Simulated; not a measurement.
Base system: KNbO₃ in the cubic perovskite structure (space group Pm-3m, No. 221; a = 4.026 Å).

All numbers come from PBE (PAW, without spin-orbit coupling).

Base values:

| Quantity | Value |
|---|---|
| Width of the top valence band | 1.06 eV |
| Volume per atom | 13.06 Å³ |

One thing is altered: cell and atoms relaxed at a pressure of 75 GPa.

### Question
What does the calculation give for the width of the top valence band after the change?

### Answer
The width of the top valence band grows by 0.223 eV (1.06 eV → 1.29 eV).

### Question
How does this affect the volume per atom?

### Answer
The volume per atom shrinks by 2.86 Å³ to 10.20 Å³.

The levels and masses belong to the bands next to the band gap. Load acts through the strain it causes; cell and atoms are relaxed under it. Whether these cells are dynamically stable was not tested. No other phases were tried under pressure. Many cubic perovskites are stable only at high temperature; tilts and polar distortions were not tested. This is not the structure that KNbO3 has at room temperature and ambient pressure.
